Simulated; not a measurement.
A periodic model of amorphous carbon (C$_{72}$):

```
C
1.0
    8.44676     0.00000     0.00000
    0.00000     8.44676     0.00000
    0.00000     0.00000     8.44676
C
72
Cartesian
  6.35865   3.59966   7.05574
  4.84782   7.74221   0.27364
  1.20077   1.90714   4.61958
  3.30511   7.69012   4.31158
  7.82603   7.35000   0.42423
  3.94506   2.89242   6.68126
  1.13105   2.58793   1.88846
  7.58122   5.49889   2.09446
  0.16227   2.69957   4.14147
  4.61711   5.11882   6.01336
  3.21412   0.78537   7.64588
  1.95620   0.96165   6.96071
  3.56001   1.37724   3.56645
  3.42081   5.22603   5.30300
  5.95617   3.80481   2.45588
  3.50443   8.09463   0.12126
  8.44240   3.09597   2.84385
  7.49323   2.32863   0.54042
  1.58236   0.02257   1.36498
  2.30155   3.65353   1.91560
  1.80344   1.97988   5.97202
  5.50382   0.05169   3.02722
  8.19084   5.02725   8.28544
  6.79769   2.81118   5.82262
  7.72928   0.15567   1.03992
  2.80630   5.96612   1.16367
  0.78125   4.21557   0.31809
  2.04315   8.32830   4.22015
  5.98239   7.22436   2.43764
  5.52741   2.47989   2.81571
  6.48676   1.45664   5.92884
  5.16194   6.81782   1.28502
  7.54361   0.51332   5.53815
  3.58581   3.62697   2.48174
  6.52806   2.44235   8.02140
  5.73919   1.29234   7.33569
  5.75608   8.24152   7.61423
  7.79411   3.38878   5.10388
  8.21474   4.69927   5.23997
  4.16051   2.48219   3.08786
  1.59692   1.14432   2.19780
  7.24223   6.72135   4.35005
  2.08647   1.17721   3.62872
  4.26562   1.64502   7.24357
  0.92084   7.55572   4.45453
  7.33086   4.07939   2.43977
  1.52531   6.27961   4.66614
  4.92828   3.90494   6.63033
  4.23456   5.74818   1.51529
  0.80218   0.22418   7.37144
  6.76499   6.14961   6.78851
  7.14336   1.23784   1.51969
  1.12316   5.00668   5.08045
  2.36236   4.31104   5.44975
  2.93490   6.37636   4.65987
  7.36011   5.87212   5.40781
  6.10419   1.24682   2.52176
  0.56792   8.39656   0.32978
  2.64035   3.10044   6.09466
  2.56464   7.40321   0.95155
  1.94414   4.74121   1.11191
  6.95261   6.45252   2.97075
  4.63771   4.52976   2.14893
  4.26833   0.15061   3.71734
  8.00063   7.95537   4.61404
  8.08140   8.38738   6.73972
  7.93451   6.00625   0.88025
  7.12589   7.51072   7.50909
  7.11737   4.85399   7.46162
  5.32791   6.30366   6.37332
  4.94840   7.57720   6.49826
  0.36709   2.94662   0.66553
```

Level of theory: PBE, scalar-relativistic without spin-orbit coupling (plane waves to 420 eV, PAW). Neutral PBE cell, which sets geometry, pressure and energy: sampling: a 2×2×2 Γ-centred mesh; Fermi-Dirac width 0.01 eV; collinear spin, started from moments on atoms. In the spin-polarised cell the level spacing at the Fermi energy can part levels of unlike spin.

Preparation: random packing, a CHGNet melt and quench, and a DFT relaxation. The hot cell started wider than the set density and was brought back towards it in steps. It is the lowest in DFT energy of 2 quenches. It is a model cell: composition and starting density were chosen by hand, and all elements were melted together. No dispersion term was used. Its density started from a set value of 2.44 and ended at 2.38 g/cm³. The quench (nominally 1600 K/ps over its main leg) was far faster than any real one, so the model tends to hold more defects than a real film. A cell of this size samples the disorder only roughly. The volume was held where the preparation left it.

Problem. Give the pressure, the energy against reference phases and the spacing of the highest filled and lowest empty levels.

Solution. 
- Pressure on a 2×2×2 Γ-centred mesh: 8.51 GPa
- Largest force and stress component on that mesh (the relaxation ran on one k-point at (1/4, 1/4, 1/4)): 0.40 eV/Å and 11.4 GPa
- Energy relative to graphite (lowest mix at this level among the phases computed, not always the ambient ones): 0.693 eV/atom
- Level spacing at the Fermi energy on a 2×2×2 Γ-centred mesh (PBE): within the smearing (under twice its width)
- Net moment on the 2×2×2 mesh: 0.91 μB (with the zone centre as the only k-point, the moments cancel)

Problem. At PBE and the zone centre, how localised are the states just below and above the Fermi level (participation number: the atoms over which a state spreads)?

Solution. These states are from a run at the zone centre alone, which ended in another spin state than the mesh: net moment zero, absolute moment 2.07 μB, levels 0.16 eV apart. The highest filled state is spread over 35.6 atoms' worth, largest on C31, with weights by element (charge in smoothed Voronoi cells) C 1.00. The lowest empty state is spread over 38.8 atoms' worth, largest on C69, with weights by element (charge in smoothed Voronoi cells) C 1.00.

On the 2×2×2 mesh the levels at the Fermi energy are partly filled. A closed spacing in one fast-quenched cell at PBE doesn't show the material to be a metal.

Bonds are counted up to C-C 1.74 Å.

A PBE run started with 1 μB on atoms that lack a bond or may hold spare charge kept moments and lay lower, so the cell was relaxed again with them.
